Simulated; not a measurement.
An input for (SiC)4/(AlN)4 wurtzite (10-10) superlattice on SiC (SiC held in this type, which need not be the stable form):

Input:
```yaml
crystal:
  lattice:
    - [3.091934498, 0.0, 0.0]
    - [0.0, 5.074227741, 0.0]
    - [0.0, 0.0, 21.567753439]
  atoms:
    - { symbol: Si, position: [0.0, -0.004923589, 0.000237803] }
    - { symbol: C, position: [0.0, 0.363720056, 0.002250904] }
    - { symbol: Si, position: [0.5, 0.487061651, 0.042060385] }
    - { symbol: C, position: [0.5, 0.864173088, 0.039866141] }
    - { symbol: Si, position: [0.5, -0.009621597, 0.123548499] }
    - { symbol: C, position: [0.5, 0.365890161, 0.125185554] }
    - { symbol: Si, position: [0.0, 0.489563416, 0.166131194] }
    - { symbol: C, position: [0.0, 0.865562076, 0.164656852] }
    - { symbol: Si, position: [0.0, -0.010436584, 0.247650406] }
    - { symbol: C, position: [0.0, 0.365562076, 0.249124748] }
    - { symbol: Si, position: [0.5, 0.490378403, 0.290233101] }
    - { symbol: C, position: [0.5, 0.865890161, 0.288596046] }
    - { symbol: Si, position: [0.5, -0.012938349, 0.371721215] }
    - { symbol: C, position: [0.5, 0.364173088, 0.373915459] }
    - { symbol: Si, position: [0.0, 0.495076411, 0.413543797] }
    - { symbol: C, position: [0.0, 0.863720056, 0.411530696] }
    - { symbol: Al, position: [0.0, 0.003029089, 0.496916154] }
    - { symbol: N, position: [0.0, 0.387456775, 0.494601457] }
    - { symbol: Al, position: [0.5, 0.511458362, 0.538164178] }
    - { symbol: N, position: [0.5, 0.888028322, 0.540832117] }
    - { symbol: Al, position: [0.5, 0.009440293, 0.623497952] }
    - { symbol: N, position: [0.5, 0.388445633, 0.621528141] }
    - { symbol: Al, position: [0.0, 0.510097848, 0.664365465] }
    - { symbol: N, position: [0.0, 0.888618416, 0.666074218] }
    - { symbol: Al, position: [0.0, 0.010097848, 0.749416135] }
    - { symbol: N, position: [0.0, 0.388618416, 0.747707382] }
    - { symbol: Al, position: [0.5, 0.509440293, 0.790283648] }
    - { symbol: N, position: [0.5, 0.888445633, 0.792253459] }
    - { symbol: Al, position: [0.5, 0.011458362, 0.875617422] }
    - { symbol: N, position: [0.5, 0.388028322, 0.872949483] }
    - { symbol: Al, position: [0.0, 0.503029089, 0.916865446] }
    - { symbol: N, position: [0.0, 0.887456775, 0.919180143] }
basis:
  ecutwfc: 500
  ecutrho_ratio: 4
  xc_grid: 4
kpoints:
  mp_grid: { grid: [8, 5, 1] }
hamiltonian:
  xc: r2scan
  dispersion: none
  pseudopotentials: { kind: paw }
scf:
  n_extra_bands: 13
  occupations: { method: fermi_dirac, width: 0.01 }
  convergence: { dr2_threshold: 0.000000001 }
output:
  eigenstates:
    kpoints:
      - [0, 0, 0]
      - [0, 0, 0.5]
      - [0.5, 0.5, 0]
      - [0.5, 0, 0]
      - [0, 0.5, 0]
    e_range: [-4, 6]
    localisation: true
  eigenvalues: true
```

These are r2SCAN (plane waves to 500 eV, PAW) values and carry that method's errors. Spin–orbit coupling is left out. Its k-point mesh 8×5×1, Fermi–Dirac width 0.01 eV.

Question: Write the closing report of this run, without the band table and long remarks, to eight decimals at most.

Answer: 
```
SCF converged after 10 iterations
Free energy (F): -14557.828704 eV
Harris-Foulkes:  -14557.828704 eV  (|F-HF|=1.42e-10)
Internal energy: -14557.828704 eV  (E = F + TS)
E sigma→0 (E₀):  -14557.828704 eV
Fermi energy:    10.408443 eV
--- Per-component energies (eV) ---
  E_band       = 273.725059
  E_kinetic    = 2359.615641
  E_local      = -2672.151252  (includes V_loc(G=0)·N_el)
  E_nonlocal   = 833.310624
  E_hartree    = 906.745522
  E_xc         = -1597.484009
  E_vxc        = -1896.845051  (∫ρ·V_xc dr)
  E_paw        = -9780.161968  (= ΣΔE_a)
  E_vpaw       = -259.309035  (= ΣTr[D̂ρ^β])
  E_aug_tail   = 0.000206  (compensation charges beyond the density's cutoff)
  E_vtau       = 95.613270  (kinetic-family band-sum trace: ∫τ·v_τ [+ j·A + Jᵃ·Aᵃ] dr)
  E_ewald      = -4606.176434
  E_core_change = -1.527035  (= ΣΔE_core)
  E_smearing   = 0.000000  (= −TS)
  E_closure    = 0.000000  (closes the sum)
  Σ components = -14557.828704   (vs F -14557.828704, Δ=0.00e0)
```

Cost: roughly 40 core-seconds.
